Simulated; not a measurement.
## A computed series for AlCr2C: response to strain

Consider AlCr₂C (space group P6_3/mmc, No. 194; a = 2.840 Å, c = 12.705 Å; non-magnetic). Axes: x lies along a and z along c of the hexagonal cell.

Strains are applied to the cell and any free atomic positions relax; under biaxial strain the out-of-plane vector relaxes too.

The values are results of PBE/PAW, spin-orbit coupling left out, not measurements.

Notes on the quantities. pressure: mean of the normal stresses, compression positive.

| variant | volume per atom | pressure |
|---|---|---|
| base | 11.10 Å³ | 0.0 GPa |
| biaxial strain +1.06 %, plane normal [001], relaxed out of plane | ___ | ___ |
| isotropic strain +1.09 % | 11.46 Å³ | -5.7 GPa |
| isotropic strain +5.27 % | 12.94 Å³ | ___ |
| uniaxial strain ε_zz = −2.04 % | 10.87 Å³ | 4.2 GPa |
| tensor shear ε_yz = +1.53 % | 11.09 Å³ | 0.2 GPa |
| tensor shear ε_xy = −1.94 % | 11.09 Å³ | 0.2 GPa |

What belongs in the blanks?


- biaxial strain +1.06 %, plane normal [001], relaxed out of plane, volume per atom: 11.26 Å³
- biaxial strain +1.06 %, plane normal [001], relaxed out of plane, pressure: -2.6 GPa
- isotropic strain +5.27 %, pressure: -20.1 GPa

Without a gap, meshes like the base's 19×19×4 leave anisotropic stresses uncertain by several tenths of a GPa, and small strain energies with them. Whether these cells are dynamically stable was not tested. Seeded moments were not kept for the base. The final runs are not spin-polarised.
